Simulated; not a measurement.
CH4 on the (101) surface of alpha cristobalite (a metastable polymorph) (every outer O closed by H; a constructed slab, bottom: O), one in a cell of 44 Å², started at the site 'top H'

Host crystal: alpha cristobalite, with a band gap (PBE, scalar-relativistic without spin-orbit coupling).

Computed with PBE with D3(BJ) dispersion (plane waves to 420 eV, PAW).

Slab: 35 atoms, 9.2 Å thick at the start with caps and adatoms under the adsorbate (thin: gaps and levels are the slab's own); k 4x3x1, smearing 0.01 eV, dipole-corrected; 15 atoms held, the rest relaxed; no symmetry held; no spin, no spin-orbit, no U. At the end no host atom lies within bonding distance. In D3-corrected PBE it is, or lies within 0.03 eV of, the lowest of the starts that converged.

adsorption energy against CH4(g): -0.19 eV
gap of the slab on its k-mesh: 5.53 eV
highest filled level below the top vacuum level: 7.33 eV
change of the step from the bottom to the top vacuum level, against the clean slab: -0.29 eV
energy released by relaxation: 0.13 eV
height of the binding atom over the mean of the host atoms within 0.3 Å of the top one: 1.551 Å
nearest host atoms of the binding atom: H at 2.26 Å, O at 3.23 Å, H at 3.40 Å
largest move of a host atom: 0.09 Å
caution: the clean host was not checked against rearrangement in a larger or rattled cell
note: in the relaxation the adsorbate left its starting site by 1.6 Å
cost: very roughly 40 core-minutes

A negative adsorption energy means that the adsorbate is more stable on the surface than in its reference.
